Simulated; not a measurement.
A junction of CsPbCl3 and CsPbBr3 (cubic perovskite type) with the (001) plane, the lattice of CsPbBr3, an extra in-plane strain of -1 %, plain interfaces has a valence offset of +0.59 eV and a conduction offset of -0.19 eV (CsPbBr3 less CsPbCl3; cell of 4/4 layers).

Plane-wave PAW runs of the program at 420 eV without spin–orbit coupling: superlattices relaxed at PBE give the line-up of the potential, and HSE06 the edges of the strained bulks, on coarser meshes and at the points of PBE's edges. Conduction edges are the lowest valleys, and lattices are PBE's, which mostly lie over measured ones. Materials are held in the type named, stable or not, and perovskites are cubic and untilted by symmetry.

The pair is picked from cases where an offset moves by 0.05 eV or more; larger jumps than 0.2 eV per 1 % of strain, or 0.6 eV, are left out as doubtful line-ups.

How do they change on going to an extra in-plane strain of +2 %, all else kept?

The valence offset moves by -0.06 eV to +0.53 eV, and the conduction offset moves by +0.09 eV to -0.10 eV.
